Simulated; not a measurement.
Start of a relaxation of MgI2 on MgI2 on MgI2 (MgI2 octahedral (1T); facing atoms over hollows or bridges):

```yaml
crystal:
  lattice:
    - [4.13330, 0.00000, 0.00000]
    - [-2.06665, 3.57955, 0.00000]
    - [0.00000, 0.00000, 34.40000]
  atoms:
    - { symbol: I, position: [0.66667, 0.33333, 0.26163] }
    - { symbol: Mg, position: [0.00000, 0.00000, 0.31105] }
    - { symbol: I, position: [0.33333, 0.66667, 0.36047] }
    - { symbol: I, position: [0.66667, 0.33333, 0.45058] }
    - { symbol: Mg, position: [0.33333, 0.66667, 0.50000] }
    - { symbol: I, position: [0.00000, 0.00000, 0.54942] }
    - { symbol: I, position: [0.66667, 0.33333, 0.63953] }
    - { symbol: Mg, position: [0.00000, 0.00000, 0.68895] }
    - { symbol: I, position: [0.33333, 0.66667, 0.73837] }
```

Computed with PBE+D3(BJ) (plane waves to 420 eV, PAW). Scalar-relativistic, without spin–orbit coupling. Its k-point mesh 9×9×1, Fermi–Dirac width 0.01 eV. A dipole correction is on.

Held fixed: the whole cell; free forces relaxed under 0.012 eV/Å.

Problem. What does it relax into, and how much energy is released?

Solution. The energy falls by 0.083 eV, and the end has space group P3m1, which the start had and the run cannot lower; the largest move of an atom within the cell is 0.366 Å (I7).

```yaml
crystal:
  lattice:
    - [4.13330, 0.00000, 0.00000]
    - [-2.06665, 3.57955, 0.00000]
    - [0.00000, 0.00000, 34.40000]
  atoms:
    - { symbol: I, position: [0.66667, 0.33333, 0.25226] }
    - { symbol: Mg, position: [0.00000, 0.00000, 0.30111] }
    - { symbol: I, position: [0.33333, 0.66667, 0.34982] }
    - { symbol: I, position: [0.66667, 0.33333, 0.45130] }
    - { symbol: Mg, position: [0.33333, 0.66667, 0.50000] }
    - { symbol: I, position: [0.00000, 0.00000, 0.54867] }
    - { symbol: I, position: [0.66667, 0.33333, 0.65018] }
    - { symbol: Mg, position: [0.00000, 0.00000, 0.69891] }
    - { symbol: I, position: [0.33333, 0.66667, 0.74775] }
```
